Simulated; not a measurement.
A computed series for Cd: pressure series

Take Cd in the hcp (Mg type) structure (space group P6_3/mmc, No. 194; a = 3.016 Å, c = 5.822 Å) as the base.

Cell and atoms are relaxed at each pressure.

Levels (PAW, earlier PAW set): PBE (420 eV, spin-orbit coupling left out); r2SCAN (500 eV, spin-orbit coupling left out).

The base cell above is that of PBE; each level relaxes its own structures.

```
case              lattice parameter a, PBE  lattice parameter a, r2SCAN
----------------  ------------------------  ---------------------------
pressure −2 GPa                    3.046 Å                      2.985 Å
pressure −1 GPa                    3.029 Å                      2.973 Å
pressure 0.3 GPa                   3.012 Å                      2.959 Å
pressure 0.7 GPa                   3.009 Å                      2.955 Å
pressure 1.5 GPa                   3.015 Å                      2.947 Å
pressure 3 GPa                     3.005 Å                      2.936 Å
pressure 5 GPa                     2.980 Å                      2.938 Å
pressure 7.5 GPa                   2.955 Å                      2.920 Å
pressure 10 GPa                    2.934 Å                      2.903 Å
```

PBE lies above r2SCAN in every row, by 0.031 Å to 0.069 Å. The small rises of a under growing pressure (PBE from 0.7 to 1.5 GPa, r2SCAN from 3 to 5 GPa) may be artefacts of the k-mesh (18×18×8, Fermi-Dirac smearing of 0.05 eV): the axes of hcp Cd are sensitive to it, and no denser mesh was tried.

Load acts through the strain it causes; cell and atoms are relaxed under it. Stability against distortions was not tested. Competing high-pressure phases were not computed. No dispersion term is included.
